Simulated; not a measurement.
Band offset of InP/CdS (110) on Ge by the potential line-up, from a (110) superlattice of 7 layers of InP and 7 of CdS (both in the zinc blende type), in-plane lattice that of Ge; the cell holds In7P7Cd7S7 (CdS held in this type, which need not be the stable form); the substrate's cell, relaxed on its own mesh, departs from cubic by 0.3 %. Offsets are the edge of CdS less that of InP.

Values marked by level come from PBE (plane waves to 420 eV, PAW); HSE06 (plane waves to 420 eV, PAW). Geometries and values that name no level are of the first. Spin–orbit coupling is left out; PBE gaps are too small against experiment. Its k-point mesh 6×4×1, Fermi–Dirac width 0.01 eV. HSE06 ran on meshes of its own (5×4×5); its edges and gaps are taken over the mesh and over extra points off it, mostly where PBE has its edges.

| quantity (eV) | InP | CdS |
|---|---|---|
| valence edge over the bulk's mean potential (HSE06) | 3.330 | 0.566 |
| conduction edge over the same (HSE06) | 4.565 | 2.578 |

In the superlattice the mean electrostatic potential energy in CdS lies +1.714 eV against that in InP (PBE).

Problem. Work out the offsets and the type of alignment.

Solution. Valence: 0.566 − (3.330) + (+1.714) = -1.05 eV. Conduction: 2.578 − (4.565) + (+1.714) = -0.27 eV. The junction is type II (staggered).
